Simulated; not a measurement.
Consider a 24-atom cell of (Zr,Ti)O2 started in the monoclinic (baddeleyite) structure, site fractions Zr 0.250, Ti 0.750, short-range order +0.05 among the nearest mixed sites of the first mixed sublattice (0 is random, a negative value favours unlike neighbours), space group P2_1 at the end. Its start, already nearly relaxed by earlier steps:

```yaml
crystal:
  lattice:
    - [9.75223, 0.00000, -1.71745]
    - [0.00000, 4.99953, 0.00000]
    - [-0.00952, 0.00000, 5.20226]
  atoms:
    - { symbol: Zr, position: [0.13636, 0.45584, 0.71217] }
    - { symbol: Ti, position: [0.63914, 0.44050, 0.72025] }
    - { symbol: Ti, position: [0.36664, 0.55923, 0.29015] }
    - { symbol: Ti, position: [0.85974, 0.56232, 0.27227] }
    - { symbol: Zr, position: [0.36364, 0.95584, 0.78783] }
    - { symbol: Ti, position: [0.86086, 0.94050, 0.77975] }
    - { symbol: Ti, position: [0.13336, 0.05923, 0.20985] }
    - { symbol: Ti, position: [0.64026, 0.06232, 0.22773] }
    - { symbol: O, position: [0.02716, 0.16298, 0.86004] }
    - { symbol: O, position: [0.53910, 0.18689, 0.87014] }
    - { symbol: O, position: [0.47576, 0.80937, 0.15681] }
    - { symbol: O, position: [0.96866, 0.80800, 0.13643] }
    - { symbol: O, position: [0.47284, 0.66298, 0.63996] }
    - { symbol: O, position: [0.96090, 0.68689, 0.62986] }
    - { symbol: O, position: [0.02424, 0.30937, 0.34319] }
    - { symbol: O, position: [0.53134, 0.30800, 0.36357] }
    - { symbol: O, position: [0.22550, 0.75006, 0.97867] }
    - { symbol: O, position: [0.72793, 0.73898, 0.94209] }
    - { symbol: O, position: [0.27494, 0.26273, 0.04202] }
    - { symbol: O, position: [0.77360, 0.26310, 0.05854] }
    - { symbol: O, position: [0.27450, 0.25006, 0.52133] }
    - { symbol: O, position: [0.77207, 0.23898, 0.55791] }
    - { symbol: O, position: [0.22506, 0.76273, 0.45798] }
    - { symbol: O, position: [0.72640, 0.76310, 0.44146] }
```

Level of theory: PBE (plane waves to 420 eV, PAW). Spin–orbit coupling is left out; the runs are not spin-polarised; PBE gaps are too small against experiment. Its k-point mesh 2×4×4, Fermi–Dirac width 0.01 eV.

### Question
Work out the alloy's volume per atom and bond lengths from the nearly relaxed cell above, and predict its PBE gap.

### Answer
| Quantity | Value |
|---|---|
| volume per atom | 10.56 Å³ |
| O–Ti bonds (within 1.22 times the sum of covalent radii) | 2.069 Å on average, from 1.854 to 2.465 (42) |
| O–Zr bonds (within 1.22 times the sum of covalent radii) | 2.143 Å on average, from 2.048 to 2.298 (14) |
| check of the structure type | not passed: over a tenth of the atoms count other neighbours than the ideal type within 1.2 times their shortest bond (scaled by covalent radii), so no mixing enthalpy is given |
| PBE gap over the mesh and listed points off it | 2.57 eV |
